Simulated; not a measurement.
The reference is KNbO$_{3}$ in the cubic perovskite structure (space group Pm-3m, No. 221).

```
CELL_PARAMETERS angstrom
      3.99620     0.00000     0.00000
      0.00000     3.99620     0.00000
      0.00000     0.00000     3.99620
ATOMIC_POSITIONS crystal
  K  0.00000 0.00000 0.00000
  Nb 0.50000 0.50000 0.50000
  O  0.00000 0.50000 0.50000
  O  0.50000 0.50000 0.00000
  O  0.50000 0.00000 0.50000
```

Cartesian axes are those of the cell as printed.

Calculations: r2SCAN, spin-orbit coupling left out.

Strains are applied to the cell and any free atomic positions relax; under biaxial strain the out-of-plane vector relaxes too.

One change was made to it. Results:

| quantity | base | after |
|---|---|---|
| energy relative to the base (free energy F) | 0 meV/atom | +4.3 meV/atom |
| band gap | 1.95 eV | 1.87 eV |
| pressure (mean of the normal stresses, compression positive) | 0.01 GPa | -2.97 GPa |

### Question
Which of these changes matches the shifts?
(A) strain tensor (xx, yy, zz, yz, xz, xy) = (+2.86, +1.15, −1.99, +1.13, −0.43, +0.83) %
(B) biaxial strain +1.19 %, plane normal [110], relaxed out of plane
(C) biaxial strain +1.98 %, plane normal [001], relaxed out of plane

### Answer
B, biaxial strain +1.19 %, plane normal [110], relaxed out of plane. For comparison, the band gap in the other runs: biaxial strain +1.98 %, plane normal [001], relaxed out of plane gives 1.82 eV; strain tensor (xx, yy, zz, yz, xz, xy) = (+2.86, +1.15, −1.99, +1.13, −0.43, +0.83) % gives 1.80 eV.

No phonon test of stability was made. Many cubic perovskites are stable only at high temperature; tilts and polar distortions were not tested. This is not the structure that KNbO3 has at room temperature and ambient pressure.
